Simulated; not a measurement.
Cubic perovskite SrVO₃, treated with r²SCAN (PAW).

Numerical settings: plane-wave cutoff 600 eV, 10×10×10 k mesh, Fermi–Dirac smearing 0.1 eV, finite displacements, no spin polarisation, scalar-relativistic PAW data made under PBE.

Computed at the level's own relaxed cell.

Harmonic phonon frequencies (cm⁻¹; i marks an imaginary mode):

```tsv
q point	frequencies
Γ	0 0 0 170 170 170 339 339 339 348 348 348 569 569 569
```

Note: the relaxation could not lower the start's symmetry, so the cell can be a saddle point above a distorted one.
